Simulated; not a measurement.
Start from a 10-atom supercell of LaAlO3 (space group R-3c, No. 167; a = 5.413 Å, c = 13.193 Å (hexagonal axes)) at its relaxed geometry.

Calculations: DFT with PBE, PAW potentials and a 420 eV plane-wave cutoff, without spin-orbit coupling.

One neutral defect a cell, atoms relaxed at fixed cell.

One change was made to it. Results:

| quantity | base | after |
|---|---|---|
| pressure | 0.0 GPa | 58.8 GPa |
| largest displacement of a host atom from its site in the perfect cell | – | 0.46 Å |

**Question.** Which of these changes matches the shifts?
(A) La vacancy, symmetric start
(B) H interstitial (started 1.62 Å from the nearest host atom)
(C) La on a Al site (antisite)
(D) O on a La site (antisite)

**Answer.** C, La on a Al site (antisite). For comparison, the pressure in the other runs: O on a La site (antisite) gives -4.7 GPa; H interstitial (started 1.62 Å from the nearest host atom) gives 6.9 GPa; La vacancy, symmetric start gives -6.4 GPa.

The magnetic state is the one reached from the starting moments; the real material's order can differ, and small cells can't hold many antiferromagnetic ones. The cell is small, so the values are those of an ordered compound at a high defect concentration; dilute-limit values will differ. The mesh was chosen for an insulator and is coarse for the gapless case. Defects with a symmetric start kept the site's symmetry and may sit on a saddle; the others started slightly shaken. Starting moments died away, wholly or in part, for La on a Al site (antisite); another magnetic solution may exist.
